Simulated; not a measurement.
Input for (AlN)6/(GaN)6 wurtzite (0001) superlattice on GaN +2.0%:

Input:
```yaml
crystal:
  lattice:
    - [3.282505521, 0.0, 0.0]
    - [-1.64125276, 2.842733169, 0.0]
    - [0.0, 0.0, 30.258685851]
  atoms:
    - { symbol: Al, position: [0.333333333, 0.666666667, -0.002062519] }
    - { symbol: N, position: [0.333333333, 0.666666667, 0.061121552] }
    - { symbol: Al, position: [0.666666667, 0.333333333, 0.078833732] }
    - { symbol: N, position: [0.666666667, 0.333333333, 0.141960317] }
    - { symbol: Al, position: [0.333333333, 0.666666667, 0.159660717] }
    - { symbol: N, position: [0.333333333, 0.666666667, 0.22278593] }
    - { symbol: Al, position: [0.666666667, 0.333333333, 0.240490392] }
    - { symbol: N, position: [0.666666667, 0.333333333, 0.3036138] }
    - { symbol: Al, position: [0.333333333, 0.666666667, 0.321320644] }
    - { symbol: N, position: [0.333333333, 0.666666667, 0.384446211] }
    - { symbol: Al, position: [0.666666667, 0.333333333, 0.402134788] }
    - { symbol: N, position: [0.666666667, 0.333333333, 0.465503592] }
    - { symbol: Ga, position: [0.333333333, 0.666666667, 0.485686344] }
    - { symbol: N, position: [0.333333333, 0.666666667, 0.551552946] }
    - { symbol: Ga, position: [0.666666667, 0.333333333, 0.571408293] }
    - { symbol: N, position: [0.666666667, 0.333333333, 0.637308644] }
    - { symbol: Ga, position: [0.333333333, 0.666666667, 0.657173571] }
    - { symbol: N, position: [0.333333333, 0.666666667, 0.723075176] }
    - { symbol: Ga, position: [0.666666667, 0.333333333, 0.742937081] }
    - { symbol: N, position: [0.666666667, 0.333333333, 0.808841527] }
    - { symbol: Ga, position: [0.333333333, 0.666666667, 0.828691551] }
    - { symbol: N, position: [0.333333333, 0.666666667, 0.894600889] }
    - { symbol: Ga, position: [0.666666667, 0.333333333, 0.91453774] }
    - { symbol: N, position: [0.666666667, 0.333333333, 0.980492781] }
basis:
  ecutwfc: 500
  ecutrho_ratio: 4
  xc_grid: 4
kpoints:
  mp_grid: { grid: [9, 9, 1] }
hamiltonian:
  xc: r2scan
  dispersion: none
  pseudopotentials: { kind: paw }
scf:
  n_extra_bands: 14
  occupations: { method: fermi_dirac, width: 0.01 }
  convergence: { dr2_threshold: 0.000000001 }
output:
  eigenstates:
    kpoints:
      - [0, 0, 0]
      - [0, 0, 0.5]
      - [0.333333333333, 0.333333333333, 0]
      - [0.5, 0, 0]
    e_range: [-4, 6]
    localisation: true
  eigenvalues: true
```

Calculation: r2SCAN (plane waves to 500 eV, PAW). Spin–orbit coupling is left out. Its k-point mesh 9×9×1, Fermi–Dirac width 0.01 eV.

Question: What does the end of the output print (band table and long remarks left out, numbers rounded to eight decimals)?

Answer: 
```
SCF converged after 11 iterations
Free energy (F): -30627.703427 eV
Harris-Foulkes:  -30627.703427 eV  (|F-HF|=5.09e-11)
Internal energy: -30627.703427 eV  (E = F + TS)
E sigma→0 (E₀):  -30627.703427 eV
Fermi energy:    8.738514 eV
--- Per-component energies (eV) ---
  E_band       = -200.533128
  E_kinetic    = 2406.924670
  E_local      = -52009.367726  (includes V_loc(G=0)·N_el)
  E_nonlocal   = 3178.465524
  E_hartree    = 25276.352209
  E_xc         = -1310.390982
  E_vxc        = -1558.945105  (∫ρ·V_xc dr)
  E_paw        = -16436.604571  (= ΣΔE_a)
  E_vpaw       = -2855.390119  (= ΣTr[D̂ρ^β])
  E_aug_tail   = -0.000062  (compensation charges beyond the density's cutoff)
  E_vtau       = 85.075180  (kinetic-family band-sum trace: ∫τ·v_τ [+ j·A + Jᵃ·Aᵃ] dr)
  E_ewald      = 8271.551353
  E_core_change = -4.633842  (= ΣΔE_core)
  E_smearing   = 0.000000  (= −TS)
  E_closure    = 0.000000  (closes the sum)
  Σ components = -30627.703427   (vs F -30627.703427, Δ=0.00e0)
```

Cost: very roughly 80 core-seconds.
